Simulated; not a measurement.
Migration barriers: interstitial Al in wurtzite AlN, charge state +3

Defect: interstitial Al in wurtzite AlN, charge state +3. Computed with PBE, PAW (plane waves to 420 eV).

Cell of 72 host sites held at the relaxed PBE lattice; the Γ point alone; Fermi-Dirac width 0.01 eV, spin-restricted; finite-size errors left in. No zero-point or tunnelling terms. The charge state is imposed; whether it is stable for some Fermi level was not computed. Sites that were not tried may lie lower.

Barriers: single points on a 2×2×2 k-point mesh shifted by half a step along c at the bands' geometries.

```json
[
 {"Route": "one Al atom jumps by itself", "Start site over the lowest site run (eV)": "0.00", "Hop (Å)": "0.66", "Forward barrier (eV)": "0.14", "Backward barrier (eV)": "0.04", "Neighbours at the start": "N at 1.79, 2 N at 1.88, N at 2.01 Å", "Neighbours at the saddle": "N at 1.77, 2 N at 1.88 Å", "Saddle order": "first order", "Forward, on the band's own sampling (eV)": "0.19"}
]
```

Paths come from climbing-image nudged elastic band runs. The hop in the table is a short one between two unlike sites; migration through the crystal needs further hops, whose barriers may be higher.   A further band (several atoms move together, Al the farthest, 0.75 Å) gave 0.19 eV forward on its own sampling, 0.19 eV above the lowest site run, but a shoulder points to a second hump between its images, so it is not taken as a result. A further band (several atoms move together, Al the farthest, 1.70 Å) gave 1.29 eV forward on its own sampling, 1.29 eV above the lowest site run, but a shoulder points to a second hump between its images, so it is not taken as a result. A further band (several atoms move together, Al the farthest, 1.83 Å) gave 1.29 eV forward on its own sampling, 1.29 eV above the lowest site run, but the program raised a doubt about an end point of the band, so it is not taken as a result.
